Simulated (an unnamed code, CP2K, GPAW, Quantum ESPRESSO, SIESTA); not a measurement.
# CdS (F-43m, 2 atoms in the cell) computed with different codes at matched settings

Relaxation of cell and atoms.

```
CELL_PARAMETERS angstrom
      0.00000     2.95502     2.95502
      2.95502     0.00000     2.95502
      2.95502     2.95502     0.00000
ATOMIC_POSITIONS crystal
  Cd 0.00000 0.00000 0.00000
  S  0.25000 0.25000 0.25000
```

Shared settings, as the unnamed code writes them: kpoints.mp_grid.grid = 7 7 7; scf.occupations.method = fixed. Potentials and cutoffs stand in the table.

| code | model | final volume (Å³/atom) | gap on the mesh (eV) | cutoff |
|---|---|---|---|---|
| CP2K | PBE, GPW, DZVP-MOLOPT-SR-GTH basis, GTH-PBE potentials (GTH_POTENTIALS) | 26.52 | 0.951 | grid 500 Ry |
| Quantum ESPRESSO | PBE, SSSP 1.1.2 efficiency (PBE) pseudopotentials | 25.72 | 1.041 | 45 Ry |
| GPAW | PBE, GPAW PAW datasets PBE (gpaw-data 1.0.1) | 25.80 | 1.043 | 550 eV |
| SIESTA | GGA PBE, numerical atomic orbitals DZP, PseudoDojo PBE standard norm-conserving potentials (rewritten from UPF to PSML) | 24.76 | 1.371 | grid 400 Ry |
| unnamed code | PBE, default PAW files | 26.02 | 1.041 | 420 eV |

Gaps are read on the mesh. GPAW's relaxation met its stopping threshold (0.03 eV/Å) at the starting cell, so its volume is still the starting one, with a stress of 0.16 GPa left; its small volume difference from Quantum ESPRESSO says nothing about the potentials.

The spread over the programs that give each value: final volume within 1.76 Å³/atom; gap on the mesh within 0.420 eV.

CP2K and SIESTA use small atom-centred bases, whose incompleteness enters pressures, forces and empty levels differently from a plane-wave cutoff. The programs treat the finite-basis stress differently while the cell relaxes: the unnamed code adds an estimate of it.

The starting cell comes from a database of computed structures (which also holds hypothetical and non-ambient phases and stackings), without a prior relaxation at this level. Its lattice was rescaled by a random factor within 2.5 % of one.

Keys are those of the unnamed code.
